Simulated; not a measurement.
BeSe (F-43m), PBEsol with spin-orbit coupling, rigid bands: band gap 2.32 eV, N_c = 1.89e19 cm⁻³ and N_v = 2.23e19 cm⁻³ at 300 K, conductivity masses of 0.350 mₑ (electrons) and 0.564 mₑ (holes). Take k_BT = 0.02585 eV.

**Question.** A film of it is 3 nm thick. Estimate the confinement energies in an infinite well.

**Answer.** ħ²π²/(2m t²) = 0.376 eV·nm²/(m/mₑ × t²) gives 119 meV for electrons and 74.1 meV for holes, so the gap would widen to about 2.51 eV. Finite barriers and nonparabolic bands lower this, and with several valleys or bands the heaviest mass along the normal sets the lowest level, not this average.

**Question.** Find the intrinsic carrier density and the intrinsic Fermi level.

**Answer.** n_i = √(N_c N_v) exp(−E_g/2k_BT) = 2.05e19 × exp(−44.87) = 6.7e-1 cm⁻³. The level lies (k_BT/2) ln(N_v/N_c) = 2 meV from mid-gap (positive towards the conduction band). Each 0.1 eV added to the gap lowers n_i by a factor of 6.9.

**Question.** What built-in voltage has an abrupt junction with N_A = 1e17 and N_D = 1e17 cm⁻³, all dopants ionised?

**Answer.** V_bi = E_g/e − (k_BT/e) ln(N_c N_v/(N_A N_D)) = 2.32 − 0.02585 × 10.65 = 2.04 V. It follows the computed gap one for one.

Rigid, parabolic bands with the computed gap; masses take one relaxation time for all states.
